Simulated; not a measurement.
## A computed series for W2C: pressure series

The reference is W2C (space group P-3m1, No. 164).

```cif
data_CW2
_chemical_formula_sum 'C1 W2'
_space_group_name_H-M_alt 'P 1'
_space_group_IT_number 1
_cell_length_a 3.04151
_cell_length_b 3.04151
_cell_length_c 4.64727
_cell_angle_alpha 90.000
_cell_angle_beta 90.000
_cell_angle_gamma 120.000
loop_
_space_group_symop_operation_xyz
  'x, y, z'
loop_
_atom_site_label
_atom_site_type_symbol
_atom_site_fract_x
_atom_site_fract_y
_atom_site_fract_z
_atom_site_occupancy
C1 C 0.00000 0.00000 0.00000 1
W1 W 0.33333 0.66667 0.25452 1
W2 W 0.66667 0.33333 0.74548 1
```

Cell and atoms are relaxed at each pressure.

All numbers come from DFT with r2SCAN+rVV10, PAW potentials and a 500 eV plane-wave cutoff, no SOC.

```tsv
case	shortest interatomic distance	density
base	2.117 Å	16.93 g/cm³
pressure −2 GPa	2.121 Å	16.83 g/cm³
pressure −1 GPa	2.119 Å	16.88 g/cm³
pressure 3 GPa	2.112 Å	17.08 g/cm³
pressure 7 GPa	2.106 Å	17.28 g/cm³
```

Load acts through the strain it causes; cell and atoms are relaxed under it. Stability against distortions was not tested. Competing high-pressure phases were not computed. The final runs are not spin-polarised.
